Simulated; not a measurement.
H on the (100) surface of silicon (p(2x2) alternately buckled dimers; a constructed slab, bottom: dihydride, held), one in a cell of 60 Å², energies for each. Energies are against ½ H2(g), without zero-point or thermal terms; each row is named by its start (#2, #3: further inequivalent places of a kind).

These are PBE (plane waves to 420 eV, PAW) values and carry that method's errors.

Slab: 41 atoms, 10.6 Å thick at the start with caps and adatoms under the adsorbate (thin: gaps and levels are the slab's own); k 3x3x1, smearing 0.01 eV, dipole-corrected; 20 atoms held, the rest relaxed; each run with such symmetry as its start has; spin-polarised, no spin-orbit, no U, no dispersion correction.

A negative adsorption energy means that the adsorbate is more stable on the surface than in its reference. Starts that drift may end in the same place. Heights count from the host atoms within 0.3 Å of the top one. Moments of ungapped slabs depend on the mesh.

```csv
starting site,E_ads (eV),height (Å),nearest host atom (Å),bonded to,change of the vacuum step (eV),lateral drift (Å),moment (μB)
top Si,-0.71,1.31,Si 1.50,Si,-0.17,0.3,0.3
top Si #2,-0.73,1.35,Si 1.50,Si,-0.09,0.9,1.0
over Si at depth 1.5 Å,-0.71,1.31,Si 1.50,Si,-0.17,1.8,0.3
hollow Si-Si-Si-Si over Si at depth 3.0 Å,-0.71,1.31,Si 1.50,Si,-0.17,2.3,0.3
hollow Si-Si-Si over Si at depth 2.7 Å (the adsorbate ended below the top plane of the host),0.88,-1.84,Si 1.65,2 Si,0.11,0.7,0.1
bridge Si-Si (span 3.9 Å),-0.71,1.31,Si 1.50,Si,-0.17,2.0,0.3
bridge Si-Si (span 2.2 Å),-0.71,1.31,Si 1.50,Si,-0.17,1.5,0.3
```
